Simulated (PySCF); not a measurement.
PySCF 2.14.0, unrestricted BP86/def2-svp, df: B(H)3(SMe2) triplet (B.CSC), charge 0, multiplicity 3, 13 atoms. The geometry is a generated start, not checked to be a minimum at this level.

```
Item                          Result
-------------------  ---------------
task                          energy
method                          bp86
basis                       def2-svp
two-electron scheme  density fitting
mol.max_memory               3000 MB
mf.max_cycle                     100
mf.init_guess        minao (default)
mf.DIIS              CDIIS (default)
mf.conv_tol          1e-09 (default)
mf.grids.level           3 (default)
basis functions                  105
grid points                   149440
```

```xyz
13

B      1.3564     0.3435     1.0267
H      1.9999    -0.6062     1.3268
H      1.6779     0.8506    -0.0001
H      1.1814     1.1020     1.9191
C     -0.1166    -1.3925    -0.8144
S     -0.4359    -0.4045     0.6782
C     -1.2630     1.0123    -0.1123
H      0.4622    -0.8042    -1.5208
H     -1.0599    -1.7107    -1.2483
H      0.4595    -2.2585    -0.5025
H     -0.6159     1.4270    -0.8793
H     -1.4360     1.7540     0.6610
H     -2.2101     0.6874    -0.5341
```

Charge 0 and multiplicity 3 are set for this test and not shown to be the ground state.

One run each on 2 threads, 1 BLAS thread. Values of diis_space tried: 3, 5, 8 (default), 12, 20.

Task: Predict the course of the Fock builds along this series.

Result: Fewest Fock builds, within one of each other: 8 (default) with 15, 12 with 14, 20 with 14. The count rises to 37 at 3. All converge to one solution.

```
diis_space   Fock builds            end
-----------  -----------  -------------
3                     37  same solution
5                     17  same solution
8 (default)           15  same solution
12                    14  same solution
20                    14  same solution
```
